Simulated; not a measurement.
Start of a relaxation of fcc Pb (1 1 1) on rock-salt PbS (1 1 1) (film strained to the substrate, started from cuts of the bulks and a machine-learned relaxation; slabs Pb12S12 and Pb16, which can lie off the formulas), prepared with a machine-learned potential:

```
CELL_PARAMETERS angstrom
      7.35886     0.00000    -0.00039
      3.67943     6.37296     0.00064
      3.37146     2.30472    25.60211
ATOMIC_POSITIONS crystal
  Pb 0.63670 0.66586 0.10763
  Pb 0.31017 0.33790 0.10828
  Pb 0.96311 0.01155 0.10816
  Pb 0.59878 0.29029 0.24348
  Pb 0.26545 0.95666 0.24402
  Pb 0.93258 0.62259 0.24407
  Pb 0.55917 0.91002 0.37896
  Pb 0.23030 0.57481 0.37890
  Pb 0.89481 0.23869 0.37886
  Pb 0.53525 0.52337 0.51403
  Pb 0.18103 0.20319 0.51177
  Pb 0.86006 0.84984 0.51447
  S  0.65248 0.36063 0.05189
  S  0.32355 0.03923 0.03212
  S  0.99289 0.70150 0.03528
  S  0.61709 0.97652 0.17828
  S  0.28104 0.65000 0.17843
  S  0.95322 0.31343 0.17844
  S  0.57903 0.59615 0.31721
  S  0.24669 0.26333 0.31747
  S  0.90992 0.93071 0.31715
  S  0.54413 0.21254 0.45799
  S  0.20462 0.87579 0.45784
  S  0.87516 0.54500 0.45529
  Pb 0.77009 0.07092 0.62727
  Pb 0.76330 0.55633 0.62855
  Pb 0.29132 0.02956 0.62896
  Pb 0.24577 0.55564 0.62752
  Pb 0.40940 0.67121 0.73467
  Pb 0.41039 0.18303 0.73314
  Pb 0.90657 0.68188 0.73236
  Pb 0.90361 0.18086 0.73378
  Pb 0.05150 0.30182 0.84409
  Pb 0.04172 0.80661 0.84415
  Pb 0.53962 0.30036 0.84548
  Pb 0.54036 0.81564 0.84394
  Pb 0.67806 0.93784 0.95996
  Pb 0.68139 0.43343 0.94763
  Pb 0.18923 0.91811 0.95710
  Pb 0.16471 0.43391 0.95786
```

Level of theory: PBE (plane waves to 420 eV, PAW). Scalar-relativistic, without spin–orbit coupling; the runs are not spin-polarised. Its k-point mesh 4×4×1, Fermi–Dirac width 0.05 eV.

Held fixed: cell quantities a, b, gamma; free forces relaxed under 0.04 eV/Å.

Q: What does it relax into, and how much energy is released?

A: The energy falls by 0.741 eV, and the end has space group P1.

```
CELL_PARAMETERS angstrom
      7.35880     0.00002     0.03049
      3.67942     6.37297     0.00705
      3.47889     2.26839    26.20329
ATOMIC_POSITIONS crystal
  Pb 0.63536 0.69298 0.10488
  Pb 0.29589 0.34994 0.10531
  Pb 0.97905 0.01043 0.10551
  Pb 0.59478 0.30212 0.24098
  Pb 0.26131 0.96866 0.24118
  Pb 0.92768 0.63551 0.24129
  Pb 0.55333 0.91961 0.37681
  Pb 0.21744 0.58702 0.37675
  Pb 0.88419 0.25553 0.37695
  Pb 0.51670 0.53579 0.51210
  Pb 0.16753 0.21117 0.51091
  Pb 0.84268 0.87283 0.51244
  S  0.65227 0.36753 0.05654
  S  0.32124 0.03880 0.04455
  S  0.98960 0.70502 0.04501
  S  0.61140 0.99075 0.18418
  S  0.28038 0.65392 0.18403
  S  0.94434 0.32135 0.18400
  S  0.57057 0.60766 0.31973
  S  0.23432 0.27565 0.31983
  S  0.90288 0.93911 0.31967
  S  0.52486 0.22575 0.45676
  S  0.19419 0.89230 0.45711
  S  0.85957 0.56224 0.45245
  Pb 0.79921 0.06536 0.62761
  Pb 0.79127 0.52982 0.62445
  Pb 0.32605 0.98711 0.62959
  Pb 0.24346 0.54906 0.62909
  Pb 0.42890 0.65128 0.73463
  Pb 0.41761 0.16367 0.73507
  Pb 0.91060 0.66281 0.73410
  Pb 0.92436 0.16465 0.73323
  Pb 0.05895 0.28655 0.84176
  Pb 0.04873 0.78771 0.84378
  Pb 0.54963 0.28319 0.84227
  Pb 0.54506 0.80342 0.84207
  Pb 0.68734 0.92541 0.95235
  Pb 0.68267 0.41699 0.95090
  Pb 0.19127 0.90404 0.95366
  Pb 0.16764 0.42400 0.95292
```
